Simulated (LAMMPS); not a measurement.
Pressure dependence of CdTe (zinc blende) at 810 K, from the crystal.

Model: classical MD, pair style bop, file CdZnTe_v2.bop.table (LAMMPS).

```csv
P (GPa),state,volume,coordination number of Cd by Te
0,crystal; no diffusion seen in 15 ps,34.806 ± 0.007 Å³/atom,4.00 (counted to 4.02 Å)
2,crystal; no diffusion seen in 15 ps,32.972 ± 0.009 Å³/atom,4.00 (counted to 3.90 Å)
5,crystal; no diffusion seen in 15 ps,30.85 ± 0.01 Å³/atom,4.00 (counted to 3.78 Å)
```

Caution: a run this short can hold a crystal over, or a liquid under, the potential's own melting point, which these runs don't give. It can also hold zinc blende where another crystal is stable: real CdTe turns to sixfold-coordinated rocksalt under pressure, below 5 GPa, so the last row is for metastable zinc blende.

Estimate the isothermal bulk modulus at zero pressure. A parabola P(ln V) through the three points gives −dP/d ln V = 33 GPa at zero pressure.

States go by the mean squared displacement: a species diffuses where it passes 1.5 Å², still rises and gives D over 1e-6 cm²/s; a crystal has left its structure where atoms lie 0.35 Å off their sites on average or a cubic box changes its shape by 3 %, or the axial ratios of another lie 8 % off the starting cell's, which the potential's own relaxation can also do.

Uncertainties are statistical and leave out the potential's own error.
